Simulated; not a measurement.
Antifluorite K2Te was calculated with HSE06-D3(BJ) (PAW).

Run with plane-wave cutoff 460 eV, 6×6×6 k mesh, Fermi–Dirac smearing 0.01 eV, scalar-relativistic PAW data made under PBE.

The cell is scaled about its equilibrium volume:

```
V (Å³/atom)  P (GPa)  direct gap at Γ (eV)  smallest gap on the k mesh (eV)
-----------  -------  --------------------  -------------------------------
40.096          0.96                 3.385                            3.276
41.151          0.45                 3.300                            3.208
41.800          0.16                 3.249                            3.168
43.261         -0.39                 3.142                            3.077
44.379         -0.75                 3.064                            3.009
```

The fundamental gap (3.14 eV at the equilibrium volume, with added k points) lies elsewhere than Γ–Γ.

Note: the relaxation could not lower the start's symmetry, so the cell can be a saddle point above a distorted one; the volume lies 7 % below that of the published cell.

Spin–orbit coupling is not included; with these elements it can move the gap by several tenths of an eV or more.
